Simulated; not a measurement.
Take ZnCu₂SnS₄ (space group I-4, No. 82; a = 5.3737 Å, c = 10.7548 Å) as the base. Axes: x, y, z lie along a, b, c of the conventional cell.

All numbers come from PBEsol/PAW, no spin-orbit coupling.

The change: the cell is compressed by 2.25 % along z with no lateral relaxation; the atoms relax in the strained cell.

### Question
Predict the stress tensor and what it implies for the stiffness.

### Answer
Stress of the strained cell less that of the base (GPa, compression positive):
```
   1.64    0.00    0.00
   0.00    1.64    0.00
   0.00    0.00    2.45
```

Then −Δσ_ii/ε with ε = -0.0225 gives secant stiffness values (nonlinear terms included at this strain): C33 ≈ 109 GPa, C13 ≈ 73 GPa and C23 ≈ 73 GPa.

No phonon test of stability was made. All final runs are without spin polarisation.
